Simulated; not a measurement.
```yaml
crystal:
  lattice:
    - [8.15530, 0.00000, 0.00000]
    - [0.00000, 8.15530, 0.00000]
    - [0.00000, 0.00000, 32.14706]
  atoms:
    - { symbol: Si, position: [0.00080, 0.99621, 0.99962] }
    - { symbol: Si, position: [0.00077, 0.50367, 0.99959] }
    - { symbol: Si, position: [0.49940, 0.99994, 0.99882] }
    - { symbol: Si, position: [0.49942, 0.49990, 0.99856] }
    - { symbol: Si, position: [0.25072, 0.00014, 0.04003] }
    - { symbol: Si, position: [0.25080, 0.49976, 0.03994] }
    - { symbol: Si, position: [0.74945, 0.99862, 0.03974] }
    - { symbol: Si, position: [0.74937, 0.50128, 0.03966] }
    - { symbol: Si, position: [0.25011, 0.25000, 0.08064] }
    - { symbol: Si, position: [0.25085, 0.74992, 0.08070] }
    - { symbol: Si, position: [0.75005, 0.25000, 0.08025] }
    - { symbol: Si, position: [0.74929, 0.74992, 0.08076] }
    - { symbol: Si, position: [0.99993, 0.25006, 0.12119] }
    - { symbol: Si, position: [0.00007, 0.74989, 0.12127] }
    - { symbol: Si, position: [0.50020, 0.25001, 0.12124] }
    - { symbol: Si, position: [0.50005, 0.74994, 0.12154] }
    - { symbol: Si, position: [0.99993, 0.00008, 0.16198] }
    - { symbol: Si, position: [0.99993, 0.49989, 0.16199] }
    - { symbol: Si, position: [0.50016, 0.00015, 0.16206] }
    - { symbol: Si, position: [0.50016, 0.49982, 0.16206] }
    - { symbol: Si, position: [0.25008, 0.00016, 0.20274] }
    - { symbol: Si, position: [0.25004, 0.49984, 0.20271] }
    - { symbol: Si, position: [0.75000, 0.00006, 0.20274] }
    - { symbol: Si, position: [0.75004, 0.49994, 0.20272] }
    - { symbol: Si, position: [0.24998, 0.25011, 0.24347] }
    - { symbol: Si, position: [0.25003, 0.74990, 0.24344] }
    - { symbol: Si, position: [0.75007, 0.25012, 0.24341] }
    - { symbol: Si, position: [0.75002, 0.74990, 0.24338] }
    - { symbol: Si, position: [0.99984, 0.25012, 0.28410] }
    - { symbol: Si, position: [0.99975, 0.74992, 0.28410] }
    - { symbol: Si, position: [0.50019, 0.25019, 0.28417] }
    - { symbol: Si, position: [0.50029, 0.74986, 0.28418] }
    - { symbol: Si, position: [0.99973, 0.00012, 0.32473] }
    - { symbol: Si, position: [0.99973, 0.49994, 0.32481] }
    - { symbol: Si, position: [0.50029, 0.00007, 0.32478] }
    - { symbol: Si, position: [0.50028, 0.49999, 0.32508] }
    - { symbol: Si, position: [0.24997, 0.00000, 0.36524] }
    - { symbol: Si, position: [0.24921, 0.50009, 0.36553] }
    - { symbol: Si, position: [0.75004, 0.00017, 0.36563] }
    - { symbol: Si, position: [0.75079, 0.49994, 0.36592] }
    - { symbol: Si, position: [0.24935, 0.24949, 0.40599] }
    - { symbol: Si, position: [0.24926, 0.75062, 0.40613] }
    - { symbol: Si, position: [0.75065, 0.24949, 0.40679] }
    - { symbol: Si, position: [0.75070, 0.75063, 0.40648] }
    - { symbol: Si, position: [0.00188, 0.24638, 0.44746] }
    - { symbol: Si, position: [0.00032, 0.75376, 0.44743] }
    - { symbol: Si, position: [0.49813, 0.25013, 0.44665] }
    - { symbol: Si, position: [0.49966, 0.75002, 0.44637] }
    - { symbol: Si, position: [0.00362, 0.00010, 0.48918] }
    - { symbol: Ge, position: [0.00365, 0.50007, 0.48930] }
    - { symbol: Ge, position: [0.49620, 0.99934, 0.48882] }
    - { symbol: Ge, position: [0.49618, 0.50084, 0.48920] }
    - { symbol: Si, position: [0.24670, 0.99572, 0.53149] }
    - { symbol: Si, position: [0.24961, 0.50458, 0.53261] }
    - { symbol: Ge, position: [0.75314, 0.00335, 0.53200] }
    - { symbol: Ge, position: [0.75009, 0.49678, 0.53317] }
    - { symbol: Ge, position: [0.25243, 0.24897, 0.57324] }
    - { symbol: Si, position: [0.24856, 0.75137, 0.57428] }
    - { symbol: Si, position: [0.74741, 0.24877, 0.57582] }
    - { symbol: Ge, position: [0.75124, 0.75137, 0.57634] }
    - { symbol: Ge, position: [0.99942, 0.24621, 0.61767] }
    - { symbol: Si, position: [0.00537, 0.75388, 0.61767] }
    - { symbol: Si, position: [0.50036, 0.24937, 0.61644] }
    - { symbol: Si, position: [0.49459, 0.75077, 0.61620] }
    - { symbol: Si, position: [0.00450, 0.99615, 0.66020] }
    - { symbol: Ge, position: [0.00449, 0.50399, 0.66030] }
    - { symbol: Ge, position: [0.49540, 0.99918, 0.65892] }
    - { symbol: Ge, position: [0.49536, 0.50090, 0.65902] }
    - { symbol: Si, position: [0.24739, 0.99557, 0.70215] }
    - { symbol: Si, position: [0.25051, 0.50447, 0.70322] }
    - { symbol: Ge, position: [0.75250, 0.00174, 0.70233] }
    - { symbol: Ge, position: [0.74925, 0.49815, 0.70345] }
    - { symbol: Ge, position: [0.25260, 0.24878, 0.74373] }
    - { symbol: Si, position: [0.24949, 0.75133, 0.74488] }
    - { symbol: Si, position: [0.74737, 0.24854, 0.74595] }
    - { symbol: Ge, position: [0.75049, 0.75135, 0.74711] }
    - { symbol: Ge, position: [0.99947, 0.24611, 0.78808] }
    - { symbol: Si, position: [0.00576, 0.75374, 0.78816] }
    - { symbol: Si, position: [0.50043, 0.24908, 0.78681] }
    - { symbol: Si, position: [0.49435, 0.75082, 0.78692] }
    - { symbol: Si, position: [0.00473, 0.99607, 0.83077] }
    - { symbol: Ge, position: [0.00470, 0.50384, 0.83082] }
    - { symbol: Ge, position: [0.49531, 0.99927, 0.82952] }
    - { symbol: Ge, position: [0.49524, 0.50058, 0.82928] }
    - { symbol: Si, position: [0.24759, 0.99572, 0.87297] }
    - { symbol: Si, position: [0.25144, 0.50407, 0.87371] }
    - { symbol: Ge, position: [0.75249, 0.00164, 0.87277] }
    - { symbol: Ge, position: [0.74847, 0.49805, 0.87355] }
    - { symbol: Ge, position: [0.25331, 0.24931, 0.91460] }
    - { symbol: Si, position: [0.25036, 0.75051, 0.91554] }
    - { symbol: Si, position: [0.74674, 0.24917, 0.91590] }
    - { symbol: Ge, position: [0.74978, 0.75056, 0.91733] }
    - { symbol: Ge, position: [0.99744, 0.24998, 0.95804] }
    - { symbol: Si, position: [0.00511, 0.74987, 0.95818] }
    - { symbol: Si, position: [0.50251, 0.24918, 0.95771] }
    - { symbol: Si, position: [0.49503, 0.75065, 0.95809] }
```

Method: PBE (plane waves to 420 eV, PAW). Scalar-relativistic, without spin–orbit coupling; PBE gaps are too small against experiment. Its k-point mesh 4×4×1, Fermi–Dirac width 0.01 eV.

Problem. This cell holds two materials in layers. Name them, and give its gap.

Solution. A (001) superlattice of 6 double layers of Si and 6 of Si0.5Ge0.5 (both in the zinc blende type), in-plane lattice that of Ge; the cell holds Si72Ge24 (the alloy is one fixed pattern in a 16-atom cell, repeated, and so ordered).
strain of bulk Si held on this lattice, in plane and along the normal: +5.42 %, then -4.19 %
PBE gap of the superlattice over the mesh and listed points off it: under 0.05 eV
